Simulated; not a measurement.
A structure of MoS2 on SiC-ML (MoS2 trigonal-prismatic (1H); facing S atop C, held by symmetry; SiC-ML a predicted or substrate-bound sheet, here free; layers strained to one cell) off equilibrium:

```yaml
crystal:
  lattice:
    - [3.09123, 0.00000, 0.00000]
    - [-1.54562, 2.67709, 0.00000]
    - [0.00000, 0.00000, 24.47000]
  atoms:
    - { symbol: Si, position: [0.33333, 0.66667, 0.36780] }
    - { symbol: C, position: [0.66667, 0.33333, 0.36780] }
    - { symbol: S, position: [0.66667, 0.33333, 0.50470] }
    - { symbol: Mo, position: [0.00000, 0.00000, 0.56845] }
    - { symbol: S, position: [0.66667, 0.33333, 0.63220] }
```

Computed with PBE+D3(BJ) (plane waves to 420 eV, PAW). Scalar-relativistic, without spin–orbit coupling; the runs are not spin-polarised. Its k-point mesh 12×12×1, Fermi–Dirac width 0.01 eV. A dipole correction is on.

Problem. What forces act on the atoms (eV/Å, in the order given)?

Solution. 
```csv
atom,Fx,Fy,Fz
Si1,0.000,0.000,-0.015
C2,0.000,0.000,-0.123
S3,0.000,0.000,-0.461
Mo4,0.000,0.000,0.015
S5,0.000,0.000,0.584
```
